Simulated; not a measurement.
Start of a relaxation of a one-dimensional BeTe body, 2 atoms a period:

```yaml
crystal:
  lattice:
    - [11.00000, 0.00000, 0.00000]
    - [0.00000, 11.00000, 0.00000]
    - [0.00000, 0.00000, 4.78800]
  atoms:
    - { symbol: Be, position: [0.50000, 0.50000, 0.00000] }
    - { symbol: Te, position: [0.50000, 0.50000, 0.50000] }
```

These are PBE (plane waves to 420 eV, PAW) values and carry that method's errors. Mesh 1×1×64. No spin polarisation. Periodic along z alone, with about 11 Å of vacuum beside it. A hypothetical model. Values not marked SOC lack spin–orbit coupling. Fermi–Dirac width 0.02 eV. The period is free; symmetry keeps the atoms on a straight, evenly spaced line, so buckling into a zigzag wasn't tested.

**Question.** What does it relax into, and how much energy is released?

**Answer.** The free energy falls by 0.530 eV a period.

```yaml
crystal:
  lattice:
    - [11.00000, 0.00000, 0.00000]
    - [0.00000, 11.00000, 0.00000]
    - [0.00000, 0.00000, 4.31454]
  atoms:
    - { symbol: Be, position: [0.50000, 0.50000, 0.00000] }
    - { symbol: Te, position: [0.50000, 0.50000, 0.50000] }
```
